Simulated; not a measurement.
Abridged output:

```
Relaxation: its limit of steps is 50 (relax.max_steps)
Pseudopotential: Sn, paw, valence charge 14
Crystal: 2 atoms, lattice volume = 73.715 Å³
Basis set: ecut = 420 eV, 1447 PW (Γ), exchange–correlation on 64×64×64 points (8 copies of the dense FFT grid, shifted against one another)
Bands: 18, of which v1, the nominal top of the filled ones, is band 14 counted from 1 (13 counted from 0)
Symmetry: 8 space group operations
k-points: 512 of 3375
Functional: x = pbe(κ = 0.804, μ = 0.2195149727645171), c = pbe(β = 0.06672455060314922)
SCF iter   1: F=—  HF=-12048.423872 eV  |F-HF|=—  |Δ(HF+E_count)|=         —  Δρ=8.62e-4  dr2=1.06e-3  ethr=1.77e-3  ⟨swp⟩=5.9  Hψ=47773  notcnv=0
SCF iter   2: F=—  HF=-12048.422845 eV  |F-HF|=—  |Δ(HF+E_count)|=   1.03e-3  Δρ=6.51e-4  dr2=8.36e-4  ethr=3.80e-6  ⟨swp⟩=2.0  Hψ=19961  notcnv=0
SCF 1 converged in 10 iterations: F = -12048.423103 eV  dr2 = 1.59e-11
relax step   1: F+E_penalty+E_count = -12048.42310280 eV  Δ(F+E_penalty+E_count) = +0.000e0 eV  max|allowed force component| = 1.650e-1 eV/Å  Δτ_max = 0.0000 Å  (10 SCF iters, accepted)
Crystal: 2 atoms, lattice volume = 73.715 Å³
SCF iter   1: F=—  HF=-12048.422194 eV  |F-HF|=—  |Δ(HF+E_count)|=         —  Δρ=1.32e-3  dr2=5.75e-4  ethr=2.02e-6  ⟨swp⟩=2.1  Hψ=39250  notcnv=0
SCF iter   2: F=—  HF=-12048.422108 eV  |F-HF|=—  |Δ(HF+E_count)|=   8.67e-5  Δρ=7.27e-4  dr2=2.34e-4  ethr=2.02e-6  ⟨swp⟩=1.0  Hψ=9216  notcnv=0
SCF 2 converged in 8 iterations: F = -12048.422091 eV  dr2 = 1.26e-10
relax step   2: F+E_penalty+E_count = -12048.42209146 eV  Δ(F+E_penalty+E_count) = +1.011e-3 eV  max|allowed force component| = 2.015e-1 eV/Å  Δτ_max = 0.0277 Å  (8 SCF iters, rejected (line search))
Crystal: 2 atoms, lattice volume = 73.715 Å³
SCF iter   1: F=—  HF=-12048.425198 eV  |F-HF|=—  |Δ(HF+E_count)|=         —  Δρ=7.35e-4  dr2=1.78e-4  ethr=6.34e-6  ⟨swp⟩=3.2  Hψ=30381  notcnv=0
SCF iter   2: F=—  HF=-12048.425169 eV  |F-HF|=—  |Δ(HF+E_count)|=   2.92e-5  Δρ=4.03e-4  dr2=7.22e-5  ethr=6.35e-7  ⟨swp⟩=1.3  Hψ=14430  notcnv=0
SCF 3 converged in 8 iterations: F = -12048.425163 eV  dr2 = 6.69e-11
relax step   3: F+E_penalty+E_count = -12048.42516302 eV  Δ(F+E_penalty+E_count) = -2.060e-3 eV  max|allowed force component| = 2.318e-3 eV/Å  Δτ_max = 0.0123 Å  (8 SCF iters, accepted)
SCF converged after 8 iterations
Free energy (F): -12048.425163 eV
Internal energy: -12048.418945 eV  (E = F + TS)
E sigma→0 (E₀):  -12048.422054 eV
Entropy (-TS):   -0.006218 eV (-3.109 meV/atom)
Fermi energy:    6.925501 eV
--- Forces (eV/Å), atoms counted from 1 ---
  atom   1  Sn     0.00000000     0.00000000     0.00231782
  atom   2  Sn    -0.00000000    -0.00000000    -0.00231782
--- Stress (GPa, compression-positive) ---
        0.005282      -0.577972      -0.000000
       -0.577972       0.005282       0.000000
       -0.000000       0.000000      -0.002033
  P = ⅓ Tr σ = 0.0028 GPa (0.028 kbar)
--- Relaxed structure (3 steps of the walk, 2 accepted, 0 SCFs on fresh bases) ---
  atoms:
    - { symbol: Sn, position: [0.0018502583468077963, 0.0018502583468077963, -0.0018502583468077963] }
    - { symbol: Sn, position: [0.24814974165319226, 0.24814974165319226, 0.25185025834680774] }
```

### Question
What was computed, and what are the main results?

### Answer
Sn, 2 atoms in the cell, with PBE (PAW, no spin-orbit coupling). The last SCF converged to F = -12048.425163 eV, or -6024.2126 eV per atom, at a pressure of 0.00 GPa. The total energy compares only with runs of the same code, potentials and settings.

The cells carry an imposed strain or load. Whether these cells are dynamically stable was not tested. The cell was made from Sn in the diamond structure (space group Fd-3m, No. 227) by this change: tensor shear ε_xy = +1.14 %.

Keys are those of the program.
